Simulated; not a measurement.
The parent structure is SrTe in the rock salt structure (space group Fm-3m, No. 225; a = 6.6067 Å). Axes: x, y, z lie along the cube axes.

The values are results of PBEsol (plane waves to 420 eV, PAW, without spin-orbit coupling), not measurements.

It is then changed as follows: every lattice vector is shortened by 0.50 %, atoms relaxed at fixed cell.

Task: Predict the stress tensor and what it implies for the stiffness.

Result: Stress of the strained cell less that of the base (GPa, compression positive):
```
   0.55    0.00    0.00
   0.00    0.55    0.00
   0.00    0.00    0.55
```

Then B = −ΔP/(ΔV/V₀) with ΔV/V₀ = -0.0149 gives secant stiffness values (nonlinear terms included at this strain): B ≈ 37 GPa.

No phonon test of stability was made.

The program is an electronic-structure code.
